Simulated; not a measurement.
Start from Pd in the fcc (Cu type) structure (space group Fm-3m, No. 225; a = 3.943 Å). Axes: x, y, z lie along the cube axes.

Computed with an electronic-structure code, PBE, PAW, cutoff 420 eV, spin-orbit coupling left out.

Strains are applied to the cell and any free atomic positions relax; under biaxial strain the out-of-plane vector relaxes too.

One change was made to it. Results:

| quantity | base | after |
|---|---|---|
| pressure (mean of the normal stresses, compression positive) | 0.0 GPa | -1.8 GPa |
| shortest interatomic distance | 2.788 Å | 2.755 Å |
| energy relative to the base (free energy F) | 0 meV/atom | +14 meV/atom |

Q: What was done to the base?
A) strain tensor (xx, yy, zz, yz, xz, xy) = (+1.15, +0.94, −1.79, +2.03, −1.06, +0.58) %
B) isotropic strain +3.97 %
C) uniaxial strain ε_xx = −3.45 %
D) biaxial strain +4.55 %, plane normal [001], relaxed out of plane
E) uniaxial strain ε_yy = +2.94 %

A: D, biaxial strain +4.55 %, plane normal [001], relaxed out of plane. For comparison, the energy relative to the base in the other runs: uniaxial strain ε_xx = −3.45 % gives +12 meV/atom; uniaxial strain ε_yy = +2.94 % gives +7.8 meV/atom; strain tensor (xx, yy, zz, yz, xz, xy) = (+1.15, +0.94, −1.79, +2.03, −1.06, +0.58) % gives +8.7 meV/atom; isotropic strain +3.97 % gives +95 meV/atom.

Without a gap, meshes like the base's 20×20×20 leave anisotropic stresses uncertain by several tenths of a GPa, and small strain energies with them. No phonon test of stability was made. All final runs are without spin polarisation. Pd lies near a magnetic instability that expansion can trigger; it was not tested.
